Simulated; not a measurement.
A zone-centre phonon calculation of a (001) slab of CsPbCl3 (cut from a parent of space group no. 221; 10 atoms in the cell) with the program.

Computed with PBEsol, PAW files made with PBE (plane waves).

```yaml
crystal:
  lattice:
    - [5.67984, 0.00000, 0.00000]
    - [0.00000, 5.67984, 0.00000]
    - [0.00000, 0.00000, 20.51970]
  atoms:
    - { symbol: Cs, position: [0.99662, 0.00092, 0.43056] }
    - { symbol: Cs, position: [0.99763, 0.00049, 0.70767] }
    - { symbol: Pb, position: [0.49984, 0.50282, 0.29304] }
    - { symbol: Pb, position: [0.49895, 0.49950, 0.56893] }
    - { symbol: Cl, position: [0.00095, 0.50071, 0.29238] }
    - { symbol: Cl, position: [0.50550, 0.00071, 0.29124] }
    - { symbol: Cl, position: [0.49391, 0.49900, 0.43018] }
    - { symbol: Cl, position: [0.99925, 0.49577, 0.57069] }
    - { symbol: Cl, position: [0.50642, 0.00518, 0.56957] }
    - { symbol: Cl, position: [0.50092, 0.49489, 0.70735] }
```

Reference input (self-consistent single point, DFT, PBEsol, plane waves, PAW files made with PBE): basis.ecutwfc = 420 eV; kpoints.mp_grid.grid = 3 3 1; hamiltonian.xc = pbesol; hamiltonian.pseudopotentials = {kind: paw} (the program's default PAW files); scf.occupations.method = cold; scf.occupations.width = 0.1 eV. This run's input differs from it in these lines:

Input:
```diff
@@ -24,7 +24,7 @@
 scf:
-  occupations: { method: cold, width: 0.1 eV }
-output:
-  forces: true
-  eigenvalues: true
-  stress: true
+  occupations: { method: fixed }
+phonons:
+  method: dfpt
+  dielectric: true
+  rigid_motions: translations
```

The program printed (abridged):

```
SCF iter   1: F=—  HF=-41067.459426 eV  |F-HF|=—  |Δ(HF+E_count)|=         —  Δρ=1.89e-2  dr2=6.26e0  ethr=3.10e-3  ⟨swp⟩=5.2  Hψ=1034  notcnv=0  defer=27
all-band conjugate gradients solve this SCF's bands
preconditioner: auto → Resta (q_TF=auto, 1.949 Å⁻¹)
SCF iter   2: F=—  HF=-41065.389539 eV  |F-HF|=—  |Δ(HF+E_count)|=    2.07e0  Δρ=7.04e-3  dr2=4.90e-1  ethr=3.10e-3  ⟨swp⟩=3.0  Hψ=525  notcnv=0  defer=30
   [... lines left out ...]
SCF iter   8: F=—  HF=-41065.300796 eV  |F-HF|=—  |Δ(HF+E_count)|=   1.47e-5  Δρ=4.19e-6  dr2=1.89e-7  ethr=1.92e-9  ⟨swp⟩=2.0  Hψ=480  notcnv=0  defer=38
SCF iter   9: F=—  HF=-41065.300796 eV  |F-HF|=—  |Δ(HF+E_count)|=   1.15e-7  Δρ=1.11e-6  dr2=9.14e-9  ethr=2.15e-10  ⟨swp⟩=2.0  Hψ=380  notcnv=0  defer=38
SCF iter  10: F=—  HF=-41065.300796 eV  |F-HF|=—  |Δ(HF+E_count)|=   1.04e-8  Δρ=3.57e-7  dr2=1.27e-9  ethr=1.04e-11  ⟨swp⟩=2.0  Hψ=434  notcnv=0  defer=38
SCF iter  11: F=-41065.300796 eV  HF=-41065.300796 eV  |F-HF|=3.64e-11  |Δ(HF+E_count)|=  5.97e-10  Δρ=1.04e-7  dr2=9.47e-11  ethr=1.00e-12  ⟨swp⟩=23.6  Hψ=2699  notcnv=0
SCF 1 converged in 11 iterations: F = -41065.300796 eV  dr2 = 9.47e-11
DFPT response loops at Γ: preconditioner auto → none (the input reference at scf.mixing.eps_inf says where Resta's filter doesn't serve); β = 0.50 …
the run's response loops start from zero, take more passes and end by a threshold …
── the response to a field inside a basis, on 10×10×2 k-points: an SCF that follows is theirs, and a resumed run solves both again ──
── the response to a field inside a basis, on 8×8×2 k-points: an SCF that follows is theirs, and a resumed run solves both again ──
Crystal: 10 atoms, lattice volume = 661.977 Å³
   [... lines left out ...]
WARN: field response: inside a basis, on 8×8×2 points, memory doesn't hold the 10×10×2 that were asked …
Free energy (F): -41065.300796 eV
Fermi energy:    -1.231369 eV
   [... lines left out ...]
        -35.81      1             0.9647
        -33.18      1             0.0309
        -16.42      1             0.5409
   [... 24 lines left out ...]
  optical modes at Γ + LO–TO along q̂ = [0.0000, 0.0000, 1.0000]:
      ω (cm⁻¹)  modes    IR ((D/Å)²/amu)
        -36.25      1             0.9431
        -35.80      1             0.9648
        -16.48      1             0.5408
   [... 24 lines left out ...]
```

The ground state converged in 11 iterations; with the second SCF, for the field response, the run took 17 in all. 

Summary of the result:
| Item | Result |
|---|---|
| Free energy E − TS (on the zero of these files) | -41065.3008 eV |
| Top of the valence band (on the code's own zero) | -1.23 eV |
| Gap on the k-point mesh | 3.43 eV |
| Zone-centre frequencies (cm⁻¹; negative means imaginary) | -36, -36, -16, -16, 0, 0, 0, 12, 12, 19, 32, 35, 36, 43, 44, 48, 53, 53, 64, 64, 64, 65, 76, 83, 84, 96, 126, 127, 167, 214 |
| ε∞ on the field response's own 8×8×2 k-points, which may be far from converged in small-gap cells (xx, yy, zz) of the cell with its vacuum | 2.64, 2.64, 1.67 |
| Born charges at this mesh (mean of the diagonal, e) | Cs 1.07, Cs 1.14, Pb 3.30, Pb 3.11, Cl -1.69, Cl -1.70, Cl -0.96, Cl -1.60, Cl -1.60, Cl -1.07 |

The starting cell comes from a database of computed structures (which also holds hypothetical and non-ambient phases and stackings), without a prior relaxation at this level. The slab is cut from that crystal, and its faces are unrelaxed. Its atoms were displaced at random. Spin-orbit coupling is off. Spin polarisation is off, though cut faces can carry moments; a gap of a slab can lie between surface states. The two faces of this cut differ, and no dipole correction was used. The frequencies listed for the zone centre hold no LO-TO term. They belong to this unrelaxed geometry, where forces remain, so the imaginary ones don't show that a relaxed slab would be unstable.

Cost on one core of a shared machine: roughly 30 min.
